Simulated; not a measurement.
**CuAu, pressure series**

The parent structure is CuAu (space group P4/mmm, No. 123; a = 2.882 Å, c = 3.615 Å).

Cell and atoms are relaxed at each pressure.

Method: PBE (PAW, without spin-orbit coupling).

Candidates:
(a) pressure 75 GPa
(b) pressure −1 GPa
(c) pressure 30 GPa
(d) pressure 15 GPa
(e) pressure 3 GPa

For the base:

| Quantity | Result |
|---|---|
| c/a ratio | 1.254 |

Task: Order them by c/a ratio, lowest first.

Result: (a) pressure 75 GPa (1.040), (c) pressure 30 GPa (1.219), (d) pressure 15 GPa (1.237), (e) pressure 3 GPa (1.251), (b) pressure −1 GPa (1.257)

From pressure 75 GPa on, the axis ratios lie over 15 % from the base's, so the cell there is far from its starting form. Load acts through the strain it causes; cell and atoms are relaxed under it. Stability against distortions was not tested. Competing high-pressure phases were not computed. All final runs are without spin polarisation. Along this pressure series the structure jumps between pressure 50 GPa and pressure 75 GPa; cells beyond that are another form of it.
